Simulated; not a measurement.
**GaSb, response to strain**

Base system: GaSb in the zinc blende structure (space group F-43m, No. 216).

```
GaSb
1.0
    0.00000     3.02440     3.02440
    3.02440     0.00000     3.02440
    3.02440     3.02440     0.00000
Ga Sb
1 1
Direct
  0.00000   0.00000   0.00000
  0.25000   0.25000   0.25000
```

Cartesian axes are those of the cell as printed.

Strains are applied to the cell and any free atomic positions relax.

Calculations: LDA/PAW, spin-orbit coupling left out.

Notes on the quantities. band gap: uncertain: the Fermi level lies in a band; the base alone; energy relative to the base: free energy F.

```csv
change,volume per atom,band gap,energy relative to the base
base,27.66 Å³,0.07 eV,0 meV/atom
tensor shear ε_xy = +1.43 %,27.66 Å³,zero,+3.0 meV/atom
tensor shear ε_xy = +0.57 %,27.66 Å³,zero,+0.5 meV/atom
tensor shear ε_xy = +0.29 %,27.66 Å³,zero,+0.1 meV/atom
tensor shear ε_xy = +2.00 %,27.65 Å³,not resolved,+5.8 meV/atom
tensor shear ε_xy = +1.14 %,27.66 Å³,zero,+1.9 meV/atom
tensor shear ε_xy = +1.71 %,27.66 Å³,zero,___
tensor shear ε_xy = +0.86 %,27.66 Å³,zero,+1.1 meV/atom
```

Q: Some entries are withheld; estimate them.

A: 
- tensor shear ε_xy = +1.71 %, energy relative to the base: +4.2 meV/atom

Spin-orbit coupling, missing from the scalar runs, can matter with Sb. Whether these cells are dynamically stable was not tested. All final runs are without spin polarisation. Gaps under 0.05 eV, about the width of the smearing, are given as zero, so a zero may stand for a small open gap. At +2.00 % the 13×13×13 k-mesh and the smearing don't settle whether a gap is open. The zero or small gap of GaSb can change with the level of theory.
